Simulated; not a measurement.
Cost and result by functional for the adsorption energy of H2O on the 1x1 (100) surface of rock-salt TiC (cut with top plane C + Ti), one in a 2x2 cell, started at the site 'top Ti', in the program (plane waves, PAW). Single points on the PBE structure, on one kind of machine; costs are rough ratios of the slab run's core time (references not counted) to the cheapest single point. r2SCAN's cost holds its higher cutoff (500 against 420 eV). Differences are taken against r2SCAN for comparison alone: no measured value is at hand, so the table doesn't rank accuracy.

Host crystal: rock-salt TiC, a metal or without a clear band gap (PBE).

Model: 35-atom slab, 6.6 Å thick at the start under the adsorbate (thin: gaps and levels are the slab's own), 5x5x1 mesh, Fermi-Dirac 0.1 eV, dipole correction, 16 atoms held, the rest relaxed; symmetry of the start imposed; no spin, no spin-orbit, no U, no dispersion correction. At the end it is bonded to Ti. In PBE it is, or lies within 0.03 eV of, the lowest of the starts that converged. These notes are the PBE run's. Adsorption energies are against H2O(g). A negative adsorption energy means that the adsorbate is more stable on the surface than in its reference.

```csv
functional,relative cost,adsorption energy (eV),less r2SCAN (eV)
RPBE,1,-0.22,0.35
r2SCAN,2,-0.57,0.00
PBE (the relaxed run's value),–,-0.43,0.14
```

The values span 0.35 eV, while the single points' costs differ by a factor of roughly 2. Differences are of unrounded values.

The program is a quantum-chemistry and plane-wave code.
